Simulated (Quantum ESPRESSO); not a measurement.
Input and output of a relaxation of the atoms for a (100) slab of Cl2 (cut from a parent of space group no. 64; 8 atoms in the cell) (Quantum ESPRESSO).

Level of theory: PBE, PseudoDojo standard norm-conserving (PBE) pseudopotentials (plane waves; Quantum ESPRESSO).

This input was run:

```fortran
&CONTROL
 calculation = 'relax'
 prefix = 'run'
 outdir = './out'
 pseudo_dir = './'
/
&SYSTEM
 ibrav = 0
 nat = 8
 ntyp = 1
 ecutwfc = 60
 occupations = 'smearing'
 smearing = 'fd'
 degauss = 0.0099958
/
&ELECTRONS
 conv_thr = 1.0d-8
 mixing_beta = 0.5
/
&IONS
 ion_dynamics = 'damp'
/
ATOMIC_SPECIES
Cl    35.4500  Cl.upf
CELL_PARAMETERS {angstrom}
   4.0408710000     0.0000000000     0.0000000000
   0.0000000000     8.2511570000     0.0000000000
   0.0000000000     0.0000000000    15.2642000000
ATOMIC_POSITIONS {crystal}
Cl    0.5948660000    0.6088960000    0.3938380000
Cl    0.3881780000    0.3909260000    0.3910700000
Cl    0.8766500000    0.1072070000    0.3931290000
Cl    0.1185490000    0.8959890000    0.3931190000
Cl    0.1315390000    0.6008930000    0.6081130000
Cl    0.8933700000    0.3983070000    0.6067750000
Cl    0.3835410000    0.1013980000    0.6072450000
Cl    0.6133060000    0.8963840000    0.6067110000
K_POINTS {automatic}
4 2 1  0 0 0
```

Output, abridged:

```
     Self-consistent Calculation

     iteration #  1     ecut=    60.00 Ry     beta= 0.50

     Threshold (ethr) on eigenvalues was too large:
     Diagonalizing with lowered threshold

     negative rho (up, down):  3.974E-05 0.000E+00

     total energy              =    -262.34155093 Ry
     estimated scf accuracy    <       0.20089755 Ry

     iteration #  2     ecut=    60.00 Ry     beta= 0.50

     negative rho (up, down):  6.359E-06 0.000E+00

     total energy              =    -262.34475731 Ry
     estimated scf accuracy    <       0.03109699 Ry

     iteration #  3     ecut=    60.00 Ry     beta= 0.50

     negative rho (up, down):  1.531E-06 0.000E+00

     total energy              =    -262.34841124 Ry
     estimated scf accuracy    <       0.00065250 Ry

   [... 5 blocks of this kind left out ...]

     iteration #  9     ecut=    60.00 Ry     beta= 0.50

     total energy              =    -262.34883543 Ry
     estimated scf accuracy    <       0.00000006 Ry

     iteration # 10     ecut=    60.00 Ry     beta= 0.50
     End of self-consistent calculation

     the Fermi energy is    -2.2821 ev

!    total energy              =    -262.34883546 Ry
     estimated scf accuracy    <          5.8E-09 Ry
     smearing contrib. (-TS)   =      -0.00004299 Ry
     internal energy E=F+TS    =    -262.34879247 Ry

     convergence has been achieved in  10 iterations

     Forces acting on atoms (cartesian axes, Ry/au):

     atom    1 type  1   force =     0.01670468    0.02405067   -0.00258511
     atom    2 type  1   force =    -0.01601284   -0.02325309   -0.00234867
     atom    3 type  1   force =    -0.00755811    0.01911442   -0.00279300
     atom    4 type  1   force =     0.00738892   -0.01982445   -0.00248360
     atom    5 type  1   force =     0.03464525    0.06672676    0.00304826
   [... lines left out ...]
     Total force =     0.158021     Total SCF correction =     0.000237
     the Fermi energy is    -2.5669 ev
!    total energy              =    -262.36964240 Ry
     Total force =     0.002844     Total SCF correction =     0.000243
     Final energy =    -262.3696424024 Ry
     new unit-cell volume =   3434.47600 a.u.^3 (   508.93684 Ang^3 )
   [... lines left out ...]
Cl               0.1176116867        0.8916354831        0.3714704455
Cl               0.1204814789        0.6079384317        0.6272243194
Cl               0.8879457281        0.3894766818        0.6288423969
Cl               0.3841844821        0.1088596925        0.6281165796
Cl               0.6158607902        0.8902134970        0.6287785247
End final coordinates

   JOB DONE.
```

The run converged.  The full log also holds: “c_bands:  1 eigenvalues not converged”. The full log also holds: “c_bands:  2 eigenvalues not converged”.

Summary of the result:
Free energy E − TS: -3569.7208 eV
Top of the valence band (on the code's own zero): -3.69 eV
Gap on the k-point mesh: 2.15 eV
Largest force (vector length): 0.031 eV/Å

The starting cell comes from a database of computed structures (which also holds hypothetical and non-ambient phases and stackings), without a prior relaxation at this level. The slab is cut from that crystal, and its faces start unrelaxed. Its lattice was rescaled in the plane by a random factor within 2.5 % of one. For this run, on top of that: atoms moved at random. Spin polarisation is off, as suits whole, closed-shell Cl2 molecules; a gap of a slab can lie between surface states. The two faces of the cut are equivalent by symmetry before the atoms are moved, and no dipole correction was used. PBE was run without a dispersion correction, which matters for the spacing between the molecules.

Cost on one core of a shared machine: roughly 20 min.
